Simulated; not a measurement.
# HgSe (P3₂21, No. 154, 6 atoms in the cell; start mp-1018722; a measured phase of this formula has another space group): band gap by level of theory

No measured value is used here.

**Question.** Put these levels in order of the band gap that they give for HgSe (P3₂21, No. 154, 6 atoms in the cell; start mp-1018722; a measured phase of this formula has another space group), smallest first: HSE06, PBE0, dielectric-dependent PBEsol hybrid.

**Answer.** dielectric-dependent PBEsol hybrid (0.89 eV), HSE06 (1.17 eV), PBE0 (1.75 eV)

Computed values are for a static lattice. Spin–orbit coupling is included only where a level's name says +SOC; with heavier elements it mostly lowers gaps and can invert bands.  The dielectric-dependent PBEsol hybrid took an exact-exchange fraction of 0.074 (1/ε∞ as computed). Values are at the PBEsol cell. The program's density-functional and Hartree–Fock values are scalar-relativistic unless marked +SOC, with PAW data made under PBE.

A start named mp-… is a Materials Project structure, which need not be a measured phase.
